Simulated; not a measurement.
**HgS (model structure, started from the cinnabar type, P3₂21, No. 154, 6 atoms in the cell)**

Computed with r²SCAN+rVV10 (PAW).

Run with plane-wave cutoff 560 eV, 12×12×4 k mesh (along the axes of the cell as run), Fermi–Dirac smearing 0.01 eV, scalar-relativistic PAW data made under PBE.

Cell (relaxed at this level):

```cif
data_Hg3S3
_chemical_formula_sum 'Hg3 S3'
_space_group_name_H-M_alt 'P 1'
_space_group_IT_number 1
_cell_length_a 4.16380
_cell_length_b 4.16380
_cell_length_c 9.53511
_cell_angle_alpha 90.000
_cell_angle_beta 90.000
_cell_angle_gamma 120.000
loop_
_space_group_symop_operation_xyz
  'x, y, z'
loop_
_atom_site_label
_atom_site_type_symbol
_atom_site_fract_x
_atom_site_fract_y
_atom_site_fract_z
_atom_site_occupancy
Hg1 Hg 0.72418 0.00000 0.66667 1
Hg2 Hg 0.00000 0.72418 0.33333 1
Hg3 Hg 0.27582 0.27582 0.00000 1
S1 S 0.49167 0.00000 0.16667 1
S2 S 0.00000 0.49167 0.83333 1
S3 S 0.50833 0.50833 0.50000 1
```

```json
{
 "band_gap": "1.66 eV (on the SCF k mesh)"
}
```

Spin–orbit coupling is not included.

Static lattice: no zero-point or thermal effects.

Computing time: around 7 core-minutes (rough).

A model structure was made by putting elements into a prototype or built by hand; here it ended with the formula and space group of a phase in our tables.
